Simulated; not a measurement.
# N on the 1x1 (101) surface of tetragonal HfO2 (a metastable polymorph) (cut with top plane O), one in a 1x1 cell, started at the site 'top O'

Host crystal: tetragonal HfO2, with a band gap (PBE, scalar-relativistic without spin-orbit coupling).

All values below come from PBE (plane waves to 420 eV, PAW).

Model: 19-atom slab, 7.6 Å thick at the start under the adsorbate (thin: gaps and levels are the slab's own), 6x3x1 mesh, Fermi-Dirac 0.01 eV, dipole correction, 8 atoms held, the rest relaxed; held to the start's symmetry, so lower structures may exist; spin-polarised, ending with about 1.0 μB a cell; orders that need a larger cell were not tried, no spin-orbit, no U, no dispersion correction. At the end it is bonded to Hf + O. In PBE it is, or lies within 0.03 eV of, the lowest of the starts that converged.

```
Property                                                                                                                                                                  Value
---------------------------------------------------------------------------------------------  --------------------------------------------------------------------------------
energy of the end state, in which the adsorbate paired with a surface O atom, against ½ N2(g)                                                                           3.63 eV
change of the step from the bottom to the top vacuum level, against the clean slab                                                                                      1.61 eV
energy released by relaxation                                                                                                                                           2.10 eV
height of the binding atom over the mean of the host atoms within 0.3 Å of the top one                                                                                  0.599 Å
magnetic moment of the cell                                                                                                                                             1.00 μB
largest move of a host atom                                                                                                                                              0.56 Å
caution                                                                                        the clean host was not checked against rearrangement in a larger or rattled cell
note                                                                                                            in the relaxation the adsorbate left its starting site by 0.7 Å
cost                                                                                                                                               very roughly 20 core-minutes
```

A negative adsorption energy means that the adsorbate is more stable on the surface than in its reference.
